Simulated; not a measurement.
Input and output of a self-consistent single point for Ca₂CoN₂ (I4mm, 5 atoms in the cell) (unnamed code).

Method: PBEsol, default PAW files made with PBE (plane waves; the unnamed code).

```
Ca2CoN2
1.0
   -1.76847     1.76847     6.13334
    1.76847    -1.76847     6.13334
    1.76847     1.76847    -6.13334
Ca Co N
2 1 2
Direct
  0.34871   0.34871   0.00000
  0.65537   0.65537   0.00000
  0.00000   0.00000   0.00000
  0.14401   0.14401   0.00000
  0.85599   0.85599   0.00000
```
Moments meant for the start (each program seeds them in its own way; μB, in the order of the atoms Ca Ca Co N N): 0.0 0.0 3.0 0.0 0.0.

Reference input (self-consistent single point, DFT, PBEsol, plane waves, default PAW files made with PBE): basis.ecutwfc = 420 eV; kpoints.mp_grid.grid = 8 8 8; hamiltonian.xc = pbesol; hamiltonian.pseudopotentials = {kind: paw} (the program's default PAW files); magnetization.spin_polarized = true; scf.occupations.method = fermi_dirac; scf.occupations.width = 0.1 eV. This run's input differs from it in these lines:

Unnamed-code input:
```diff
@@ -15,3 +15,3 @@
   mp_grid:
-    grid: [8, 8, 8]
+    grid: [7, 7, 7]
 hamiltonian:
@@ -25,3 +25,3 @@
     method: fermi_dirac
-    width: 0.1
+    width: 0.05
 output:
```

The program printed (abridged):

```
SCF iter   1: F=—  HF=-9443.999152 eV  |F-HF|=—  |Δ(HF+E_count)|=         —  Δρ=7.73e-2 (↑7.73e-2 ↓7.26e-2)  dr2=1.89e1  dr2_m=8.48e-2  M=2.984 μB ∫|m|=3.230 μB  β_m=0.30  ethr=3.10e-3  ⟨swp⟩=8.8  Hψ=12456  notcnv=0
Mixer restart at iter 1: flushing history
all-band conjugate gradients solve this SCF's bands
preconditioner: auto → Kerker (q_TF=auto, 2.514 Å⁻¹)
spin=Collinear: Kerker preconditioning applied to the charge; magnetization (m = ρ↑ − ρ↓) channel mixes plain (no charge-response kernel on spin).
   [... lines left out ...]
SCF iter  14: F=—  HF=-9440.885979 eV  |F-HF|=—  |Δ(HF+E_count)|=   3.97e-9  Δρ=1.45e-6 (↑1.09e-6 ↓1.45e-6)  dr2=6.20e-9  dr2_m=5.15e-10  M=2.176 μB ∫|m|=2.357 μB  β_m=0.96  ethr=4.64e-10  ⟨swp⟩=2.1  Hψ=3266  notcnv=0  defer=87
SCF iter  15: F=-9440.885979 eV  HF=-9440.885979 eV  |F-HF|=1.31e-9  |Δ(HF+E_count)|=  6.98e-10  Δρ=7.04e-7 (↑6.24e-7 ↓7.04e-7)  dr2=1.82e-9  dr2_m=7.59e-12  M=2.176 μB ∫|m|=2.357 μB  ethr=1.32e-11  ⟨swp⟩=9.0  Hψ=9281  notcnv=0
SCF 1 converged in 15 iterations: F = -9440.885979 eV  dr2 = 1.82e-9
Magnetization: 2.1763 μB (24.5882 up, 22.4118 down)
Absolute magnetization: 2.3588 μB (∫|ρ↑−ρ↓|, with the PAW one-centre terms)
Spin contamination: 0.0465 ħ² per cell (⟨S²⟩ above its minimum at these occupations)
Per-site moments (μB) at R_I (Å): [(0.021109698052316984, 1.0323171262898676), (0.021745386486504686, 1.0151389875000003), (1.5321562010949419, 0.728691975), (0.11514253405442014, 0.728691975), (0.11389539179913775, 0.7286919750000003)]
Free energy (F): -9440.885979 eV
Internal energy: -9440.866579 eV  (E = F + TS)
E sigma→0 (E₀):  -9440.876279 eV
Entropy (-TS):   -0.019399 eV (-3.880 meV/atom)
Fermi energy:    8.948090 eV
--- Forces (eV/Å), atoms counted from 1 ---
  atom   1  Ca    -0.00000000    -0.00000000    -0.00340095
   [... lines left out ...]
  atom   5  N      0.00000000    -0.00000000     0.34927798
--- Stress (GPa, compression-positive) ---
       -2.506643      -0.000000      -0.000000
       -0.000000      -2.506643       0.000000
       -0.000000       0.000000      -6.058639
  P = ⅓ Tr σ = -3.6906 GPa (-36.906 kbar)
  The stress holds the Pulay correction. Without it, at fixed plane waves, as pw.x and ABINIT print it: P = -3.9816 GPa
```

The run converged in 15 iterations. Against the reference run the free energy rises by 5.8 meV/atom, the pressure stays near -3.69 GPa while the zz stress (positive for compression) goes from -6.40 to -6.06 GPa, the largest force goes from 0.387 to 0.349 eV/Å and the size of the net moment hardly changes (0.42 to 0.44 μB/atom).

The starting cell comes from a database of computed structures (which also holds hypothetical and non-ambient phases and stackings), without a prior relaxation at this level. Its lattice was rescaled by up to half a per cent. One atom was moved a little off its site on purpose. With one magnetic atom in the cell only a parallel order is possible. With a pressure of about -4 GPa the cell is away from its equilibrium volume at this level. The unnamed code's pressure includes its estimate of the finite-basis (Pulay) stress.

Cost on one core of a shared machine: roughly 30 s.
